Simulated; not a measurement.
Base system: Mg₃Sb₂ (space group P-3m1, No. 164).

```xyz
5
Lattice="4.5508 0.0000 0.0000 -2.2754 3.9411 0.0000 0.0000 0.0000 7.1806" Properties=species:S:1:pos:R:3 pbc="T T T"
Sb     0.0000     2.6274     1.6096
Sb     2.2754     1.3137     5.5709
Mg     0.0000     0.0000     0.0000
Mg     0.0000     2.6274     4.5425
Mg     2.2754     1.3137     2.6381
```

Computed with PBEsol/PAW, scalar-relativistic without spin-orbit coupling. Band edges are read on a Γ-centred 12×12×7 mesh, so their k-points are known only to within the mesh spacing.

Base values:

The gap character is indirect, Γ → k = (0, 0.417, 0.286) in the run's primitive reciprocal basis.

Now apply this change: hole doping at 3.0×10^21 cm⁻³ (0.386 per cell), with a uniform compensating background at fixed cell and a 300 K Fermi–Dirac width.

### Question
Estimate the effect on the gap character.

### Answer
The gap character is still indirect, Γ → k = (0, 0.417, 0.286) in the run's primitive reciprocal basis.

### Question
What does the calculation give for the Fermi level from band edge after the change?

### Answer
The Fermi level relative to the doped band's edge (positive inside the band; to 0.05 eV) is +0.70 eV.

### Question
What does the calculation give for the largest internal atomic displacement after the change?

### Answer
The largest internal atomic displacement amounts to 0.020 Å.

Charged cell with a jellium background: band edges are those of the host's band count, energies are not comparable with the neutral cell, and many-body gap narrowing is missing. With Sb present, leaving out spin-orbit coupling can change the band edges. Whether these cells are dynamically stable was not tested. The zero or small gap of Mg3Sb2 can change with the level of theory.
